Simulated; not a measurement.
SiO₂ (C2/c, No. 15) was calculated with r²SCAN+rVV10 (PAW).

Numerical settings: plane-wave cutoff 500 eV, 8×8×6 k mesh (along the axes of the cell as run), Fermi–Dirac smearing 0.05 eV, scalar-relativistic PAW data made under PBE.

Cell (relaxed at this level):

```yaml
crystal:
  lattice:
    - [3.55264, -6.18157, 0.00780]
    - [3.55264, 6.18157, 0.00780]
    - [-3.48354, 0.00000, 6.17903]
  atoms:
    - { symbol: Si, position: [0.54192, 0.82367, 0.07188] }
    - { symbol: Si, position: [0.17633, 0.45808, 0.42812] }
    - { symbol: Si, position: [0.45808, 0.17633, 0.92812] }
    - { symbol: Si, position: [0.82367, 0.54192, 0.57188] }
    - { symbol: Si, position: [0.69243, 0.87697, 0.54244] }
    - { symbol: Si, position: [0.12303, 0.30757, 0.95756] }
    - { symbol: Si, position: [0.30757, 0.12303, 0.45756] }
    - { symbol: Si, position: [0.87697, 0.69243, 0.04244] }
    - { symbol: O, position: [0.50000, 0.00000, 0.00000] }
    - { symbol: O, position: [0.00000, 0.50000, 0.50000] }
    - { symbol: O, position: [0.86349, 0.13651, 0.75000] }
    - { symbol: O, position: [0.13651, 0.86349, 0.25000] }
    - { symbol: O, position: [0.30068, 0.54824, 0.93529] }
    - { symbol: O, position: [0.45176, 0.69932, 0.56471] }
    - { symbol: O, position: [0.69932, 0.45176, 0.06471] }
    - { symbol: O, position: [0.54824, 0.30068, 0.43529] }
    - { symbol: O, position: [0.61513, 0.91000, 0.32724] }
    - { symbol: O, position: [0.09000, 0.38487, 0.17276] }
    - { symbol: O, position: [0.38487, 0.09000, 0.67276] }
    - { symbol: O, position: [0.91000, 0.61513, 0.82724] }
    - { symbol: O, position: [0.16510, 0.24146, 0.47452] }
    - { symbol: O, position: [0.75854, 0.83490, 0.02548] }
    - { symbol: O, position: [0.83490, 0.75854, 0.52548] }
    - { symbol: O, position: [0.24146, 0.16510, 0.97452] }
```

Q: Predict the band gap.

A: 
band gap: 6.51 eV (on the SCF k mesh)

Note: the relaxation could not lower the start's symmetry, so the cell can be a saddle point above a distorted one.
